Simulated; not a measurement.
**How far PBE and r2SCAN part for Hf, tensor shear ε_xz = −3.81 %**

Base system: Hf in the hcp (Mg type) structure (space group P6_3/mmc, No. 194; a = 3.204 Å, c = 5.073 Å; relaxed with 0.1 eV smearing). Axes: x lies along a and z along c of the hexagonal cell.

(Cell as relaxed with PBE.)

Levels (PAW): PBE (420 eV, no spin-orbit coupling); r2SCAN (500 eV, no spin-orbit coupling).

Each level relaxes its own structure.

```tsv
base	PBE	r2SCAN
volume per atom	22.55 Å³	22.36 Å³
lattice parameter a	3.204 Å	3.198 Å
band gap	zero	zero
```

Perturbation: a pure shear with ε_xz = ε_zx = -0.0381; the atoms relax in the strained cell.

```csv
quantity,PBE,r2SCAN
energy relative to the base (free energy F),+20 meV/atom,+23 meV/atom
shortest interatomic distance,3.047 Å,3.034 Å
"pressure (mean of the normal stresses, compression positive)",0.1 GPa,0.1 GPa
band gap,zero,zero
```

PBE's energy relative to the base lies 3.1 meV/atom below r2SCAN's; PBE's shortest interatomic distance lies 0.0122 Å above r2SCAN's (0.4 %); the two agree on the pressure and band gap. Neither level is exact; r2SCAN is the comparison here, not a measurement.

No phonon test of stability was made. All final runs are without spin polarisation.
